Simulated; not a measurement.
Adsorption energy and surface dipole of F on the 1x1 (0001) surface of TiB2 (cut with top plane 2 B), one in a 2x2 cell, started at the site 'top B', worked from the runs' numbers; total energies count from the potentials' own zero.

Computed with PBE (plane waves to 420 eV, PAW).

Set-up: 45 atoms, 9.5 Å thick at the start under the adsorbate (thin: gaps and levels are the slab's own); mesh 5x5x1; 0.1 eV smearing; dipole correction on; 20 atoms held, the rest relaxed; symmetry of the start imposed; no spin, no spin-orbit, no U, no dispersion correction. At the end it is bonded to B. In PBE it is, or lies within 0.03 eV of, the lowest of the starts that converged.

```tsv
quantity	value
slab with the adsorbate	-35820.763 eV
clean slab, same cell and mesh	-35011.916 eV
reference, ½ F2(g)	-805.593 eV
area of the cell	31.85 Å²
change of the step from the bottom to the top vacuum level	0.370 eV
```

Task: What is the adsorption energy against this reference?

Result: E(slab + adsorbate) − E(slab) − E(reference) = -3.25 eV, so in this state the adsorbate is more stable than in the reference, at a coverage of 3.14 a nm².

Task: What dipole does adsorption add to the slab along the outward normal (Helmholtz relation, ε₀ = 0.005526 e/(V·Å))?

Result: p = −ε₀·A·ΔV = -0.065 e·Å = -0.31 D; its negative end points to the vacuum, which raises the vacuum level.
